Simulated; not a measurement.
TiNi: thickness series

Base system: TiNi in the CsCl type structure (space group Pm-3m, No. 221; a = 2.971 Å; non-magnetic; the high-temperature austenite phase, which turns into monoclinic martensite on cooling). Axes: x, y, z lie along the cube axes.

Free-standing slabs (2 atom(s) a layer) normal to [110] with 15 Å of vacuum; in-plane cell held at bulk.

Calculations: PBEsol (plane waves to 420 eV, PAW, no spin-orbit coupling).

Notes on the quantities. excess energy per area of both faces: slab less bulk energy over the cell's area: twice a surface energy; uncertain by up to 0.2 J/m²; layer's space group: with vacuum.

```csv
change,thickness between the outermost nuclei,excess energy per area of both faces,layer's space group,shortest interatomic distance
base,–,–,–,2.573 Å
1 layer,–,–,Pmmm (No. 47),2.573 Å
2 layers,2.23 Å,3.69 J/m²,Pmma (No. 51),…
3 layers,4.26 Å,3.9 J/m²,Pmmm (No. 47),2.396 Å
4 layers,6.62 Å,3.7 J/m²,Pmma (No. 51),2.426 Å
5 layers,8.59 Å,3.8 J/m²,Pmmm (No. 47),2.424 Å
6 layers,10.91 Å,3.7 J/m²,Pmma (No. 51),…
7 layers,12.92 Å,3.7 J/m²,Pmmm (No. 47),2.439 Å
```

Some entries are withheld; estimate them.


- 2 layers, shortest interatomic distance: 2.377 Å
- 6 layers, shortest interatomic distance: 2.418 Å

The excess energy carries the mismatch between the slab's and the bulk's meshes. No phonon test of stability was made. The bulk was started with a moment on Ni, lost it and ended non-magnetic. All final runs are without spin polarisation.

The program is a first-principles code.
